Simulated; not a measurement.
This concerns the energy of one form of MgB6 over another. The value is E(A) − E(B), in meV per atom.

A: MgB6 (P4mm), 7 atoms in the cell; this is a structure built by hand that this text hasn't matched to a measured one, k-point mesh 8×8×8 on the run's own vectors.
```
CELL_PARAMETERS angstrom
      4.14569     0.00000     0.00000
      0.00000     4.14569     0.00000
      0.00000     0.00000     4.21954
ATOMIC_POSITIONS crystal
  Mg 0.00000 0.00000 0.22945
  B  0.50000 0.50000 0.16998
  B  0.50000 0.50000 0.77080
  B  0.20423 0.50000 0.47575
  B  0.79577 0.50000 0.47575
  B  0.50000 0.20423 0.47575
  B  0.50000 0.79577 0.47575
```

B: MgB6 (Pm-3m), 7 atoms in the cell; this is a structure built by hand that this text hasn't matched to a measured one, k-point mesh 8×8×8 on the run's own vectors.
```
CELL_PARAMETERS angstrom
      4.11026     0.00000     0.00000
      0.00000     4.11026     0.00000
      0.00000     0.00000     4.11026
ATOMIC_POSITIONS crystal
  Mg 0.00000 0.00000 0.00000
  B  0.20086 0.50000 0.50000
  B  0.79914 0.50000 0.50000
  B  0.50000 0.20086 0.50000
  B  0.50000 0.79914 0.50000
  B  0.50000 0.50000 0.20086
  B  0.50000 0.50000 0.79914
```

Plane-wave PAW calculations with the program, its default PAW set, cutoff 420 eV, 500 eV for r2SCAN. The structures are at rest with PBE; other levels are single points on them. HSE06 runs on coarser k-point meshes, mended by the PBE difference between the two meshes. Neutral cells; Fermi-Dirac smearing of at most 0.05 eV in the solids, energies taken to zero width. The lattices are those relaxed with PBE, so at other levels the solids can be strained, which adds to the spread. A dispersion term (D3(BJ), or D4 for r2SCAN) was computed beside these levels and is taken off wherever the name lacks it. Static lattices, no vibrational contributions. No structure search was made; lower ones may exist. The state moves with the level: B is free of partly filled levels with HSE06 but metallic or partly filled with PBE. No phonons were computed, so the higher form may be unstable once its symmetry is let go.

Task: What is the computed value (HSE06)?

Result: -50 meV/atom for A less B, so MgB6 (P4mm) (A) lies lower.

Task: How does the value move with the functional?

Result: 
```json
[
 {"Level": "r2SCAN", "value (meV/atom)": "-50", "less HSE06": "0"}
]
```

The levels span only 0 meV/atom, too little to tell them apart.
